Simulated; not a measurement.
**PbO, response to strain**

Take PbO (space group P4/nmm, No. 129; a = 4.034 Å, c = 4.994 Å; layered, stacked along the Cartesian z axis) as the base.

Strains are applied to the cell and any free atomic positions relax.

Computed with plane-wave PAW DFT at the PBE-D3(BJ) level (unnamed code 420 eV), scalar-relativistic without spin-orbit coupling.

Notes on the quantities. pressure: mean of the normal stresses, compression positive.

```
isotropic strain (%)  pressure (GPa)
--------------------  --------------
0                                0.0
1.2                             -1.2
1.8                             -1.7
2.4                                ?
3                               -2.6
```

Problem. Fit P = P₀ − Bδ + Cδ² with δ = (1 + ε)³ − 1 to the rows shown and predict the withheld row.

Solution. Least squares on the printed values gives P₀ = 0.0 GPa, B = 35.6 GPa (at held cell shape), C = 81.6 GPa (largest residual 0.0 GPa); this predicts -2.2 GPa, and the run gives -2.2 GPa, in agreement.

No phonon test of stability was made. The program warned that a D3 coordination switch lies within reach, so dispersion energies are less smooth here.
